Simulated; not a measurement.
**ZrGeTe (P4/nmm, No. 129, 6 atoms in the cell; start mp-3208): lattice parameter a by level of theory**

No measured value is used here. The PBE relaxation ended in a cell stretched along c (c = 9.870 Å), while the other levels ended in a compact one (LDA: c = 8.491 Å; PBE-D3(BJ): 8.545 Å). PBE's a therefore belongs to a different, more open layer stacking and doesn't show the functional's usual trend in bond lengths.

```
level (code)         value (Å)
-------------------  ---------
LDA             3.817
PBE             3.781
PBEsol            ___
PBE-D3(BJ)      3.850
```

Problem. Fill in the missing entries.

Solution. 
- PBEsol, value (Å): 3.844

LDA, PBE, PBEsol, PBE-D3(BJ): the relaxation could not lower the start's symmetry, so the cell can be a saddle point above a distorted one. The program's density-functional and Hartree–Fock values are scalar-relativistic unless marked +SOC, with PAW data made under PBE.

A start named mp-… is a Materials Project structure, which need not be a measured phase.
